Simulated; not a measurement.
Start of a relaxation of (Au,Pt) alloy cell AuPt7 (face-centred cubic start), prepared with a machine-learned potential:

```yaml
crystal:
  lattice:
    - [4.00221, 4.00221, 4.00213]
    - [4.00058, -4.00058, 4.00213]
    - [4.00058, -4.00058, -4.00213]
  atoms:
    - { symbol: Pt, position: [0.00470, 0.74289, 0.75711] }
    - { symbol: Pt, position: [0.25427, 0.99811, 0.75238] }
    - { symbol: Pt, position: [0.00438, 0.49781, 0.50219] }
    - { symbol: Pt, position: [0.49562, 0.25219, 0.74781] }
    - { symbol: Pt, position: [0.25427, 0.74762, 0.50189] }
    - { symbol: Pt, position: [0.75000, 0.50181, 0.75181] }
    - { symbol: Pt, position: [0.00470, 0.25241, 0.24759] }
    - { symbol: Pt, position: [0.49530, 0.99759, 0.50241] }
    - { symbol: Pt, position: [0.24573, 0.50238, 0.24811] }
    - { symbol: Au, position: [0.75000, 0.25071, 0.50071] }
    - { symbol: Pt, position: [0.49562, 0.75219, 0.24781] }
    - { symbol: Pt, position: [0.00438, 0.99781, 0.00219] }
    - { symbol: Pt, position: [0.24573, 0.25189, 0.99762] }
    - { symbol: Au, position: [0.75000, 0.99929, 0.24929] }
    - { symbol: Pt, position: [0.49530, 0.50711, 0.99289] }
    - { symbol: Pt, position: [0.75000, 0.74819, 0.99819] }
```

All values below come from PBE (plane waves to 420 eV, PAW). Spin–orbit coupling is left out. Its k-point mesh 6×6×6, Fermi–Dirac width 0.05 eV.

Held fixed: nothing of the cell; free forces relaxed under 0.03 eV/Å.

What does it relax into, and how much energy is released?

The energy falls by 0.019 eV, and the end has space group Fmmm, which the start had and the run cannot lower.

```yaml
crystal:
  lattice:
    - [3.99442, 3.99442, 3.99186]
    - [3.99174, -3.99174, 3.99186]
    - [3.99174, -3.99174, -3.99186]
  atoms:
    - { symbol: Pt, position: [0.00348, 0.74385, 0.75615] }
    - { symbol: Pt, position: [0.25239, 0.99901, 0.75140] }
    - { symbol: Pt, position: [0.00318, 0.49841, 0.50159] }
    - { symbol: Pt, position: [0.49682, 0.25159, 0.74841] }
    - { symbol: Pt, position: [0.25239, 0.74860, 0.50099] }
    - { symbol: Pt, position: [0.75000, 0.50063, 0.75063] }
    - { symbol: Pt, position: [0.00348, 0.25267, 0.24733] }
    - { symbol: Pt, position: [0.49652, 0.99733, 0.50267] }
    - { symbol: Pt, position: [0.24761, 0.50140, 0.24901] }
    - { symbol: Au, position: [0.75000, 0.25001, 0.50001] }
    - { symbol: Pt, position: [0.49682, 0.75159, 0.24841] }
    - { symbol: Pt, position: [0.00318, 0.99841, 0.00159] }
    - { symbol: Pt, position: [0.24761, 0.25099, 0.99860] }
    - { symbol: Au, position: [0.75000, 0.99999, 0.24999] }
    - { symbol: Pt, position: [0.49652, 0.50615, 0.99385] }
    - { symbol: Pt, position: [0.75000, 0.74937, 0.99937] }
```
